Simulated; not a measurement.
## P: response to strain

Start from P (space group Cmce, No. 64; a = 3.3229 Å, b = 10.1860 Å, c = 4.1579 Å; layered, stacked along the Cartesian y axis; relaxed with 0.1 eV smearing).

Strains are applied to the cell and any free atomic positions relax.

Level of theory: PBE-D3(BJ) (PAW, no spin-orbit coupling), earlier PAW set.

Notes on the quantities. energy relative to the base: free energy F.

```json
[
 {"isotropic strain (%)": "-2.52", "energy relative to the base (meV/atom)": "14.8"},
 {"isotropic strain (%)": "-1.34", "energy relative to the base (meV/atom)": "4.1"},
 {"isotropic strain (%)": "0", "energy relative to the base (meV/atom)": "0.0"},
 {"isotropic strain (%)": "0.65", "energy relative to the base (meV/atom)": "0.9"},
 {"isotropic strain (%)": "0.89", "energy relative to the base (meV/atom)": "?"},
 {"isotropic strain (%)": "1.99", "energy relative to the base (meV/atom)": "8.4"}
]
```

Problem. Fit ΔE = Aε² + Bε³ (ε in %) to the rows shown and predict the withheld row.

Solution. Least squares on the printed values gives A = 2.21 and B = -0.047 meV/atom (largest residual 0.0 meV/atom); this predicts 1.7 meV/atom, and the run gives 1.7 meV/atom, in agreement.

No phonon test of stability was made.
